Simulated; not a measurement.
Start from MgO in the rock salt structure (space group Fm-3m, No. 225; a = 4.215 Å).

The values are results of plane-wave PAW DFT at the PBEsol level (unnamed code 420 eV), no spin-orbit coupling, earlier PAW set, not measurements.

Base values:

The gap between the host's bands is 4.62 eV and the gap character is direct at Γ.

The change: hole doping at 7.0×10^21 cm⁻³ (0.131 per cell), with a uniform compensating background at fixed cell and a 300 K Fermi–Dirac width.

**Question.** What happens to the Fermi level from band edge?

**Answer.** The Fermi level relative to the doped band's edge (positive inside the band; to 0.05 eV) is +0.25 eV.

**Question.** How does this affect the gap between the host's bands?

**Answer.** The gap between the host's bands goes up by 0.24 eV to 4.86 eV.

**Question.** Predict the new gap character.

**Answer.** The gap character remains direct at Γ.

Charged cell with a jellium background: band edges are those of the host's band count, energies are not comparable with the neutral cell, and many-body gap narrowing is missing. The run was not spin-polarised, so magnetism of the holes was not tested, nor was stability against distortions.
